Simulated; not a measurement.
The parent structure is KBr in the rock salt structure (space group Fm-3m, No. 225; a = 6.705 Å). Axes: x, y, z lie along the cube axes.

Method: PBE (PAW; 420 eV plane waves; without spin-orbit coupling).

For the base:

| Quantity | Result |
|---|---|
| Band gap | 4.31 eV |

Perturbation: compressive biaxial strain of 1.50 % in the plane normal to [001], as in epitaxy on a mismatched substrate; the out-of-plane cell vector and the atoms relax.

Task: How does this affect the energy relative to the base and band gap?

Result: The energy rises by 1.9 meV/atom; the band gap grows by 0.06 eV, from 4.31 eV to 4.37 eV.

No phonon test of stability was made.
